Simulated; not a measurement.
# Te, element substitutions

The parent structure is Te (space group P3_121, No. 152; a = 4.317 Å, c = 5.955 Å; made of chains).

Each row replaces one element on all its sites; cell and atoms are relaxed.

Calculations: unnamed code, PBEsol, PAW, cutoff 420 eV, scalar-relativistic without spin-orbit coupling.

Candidates:
(a) Te → Sn
(b) Te → Pd
(c) Te → W
(d) Te → Ge

Base values:

The volume per atom is 32.03 Å³.

Q: Order them by volume per atom, lowest first.

A: (b) Te → Pd (14.55 Å³), (c) Te → W (16.10 Å³), (d) Te → Ge (18.99 Å³), (a) Te → Sn (27.83 Å³)

Whether these cells are dynamically stable was not tested. As relaxed here, Sn, W and Ge are hypothetical phases, not in the database extracts checked. All final runs are without spin polarisation. Sn (to R-3m), Pd (to Fm-3m), W (to R-3m) and Ge (to Pm-3m) changed shape or symmetry markedly on relaxing and may have left the parent's structure type. No dispersion term is included in the PBEsol runs.
